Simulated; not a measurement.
## Mg: pressure 2.1 GPa

Take Mg in the hcp (Mg type) structure (space group P6_3/mmc, No. 194; a = 3.186 Å, c = 5.224 Å) as the base.

Now apply this change: cell and atoms relaxed at a pressure of 2.1 GPa.

Calculations: plane-wave PAW DFT at the PBE level (unnamed code 420 eV), no spin-orbit coupling. Settings: 17×17×9 k-points, 0.05 eV Fermi–Dirac smearing.

```tsv
quantity	base	changed	shift
volume per atom	22.97 Å³	21.79 Å³	-1.18 Å³
density	1.76 g/cm³	1.85 g/cm³	+0.09 g/cm³
lattice parameter a	3.186 Å	3.132 Å	-0.054 Å
c/a ratio	1.639	1.637	-0.002
shortest interatomic distance	3.186 Å	3.132 Å	-0.054 Å
enthalpy H = E + PV relative to the base's energy	–	+0.29 eV/atom	–
band gap	zero	zero	–
```

Load acts through the strain it causes; cell and atoms are relaxed under it. The cell's shape is not converged with the k-mesh: on 12×12×6 points the base relaxes to about a = 3.210 Å and c = 5.145 Å, at nearly the same volume. The small shift in c/a is therefore not resolved, and a and the shortest distance are less certain than the volume. No phonon test of stability was made.
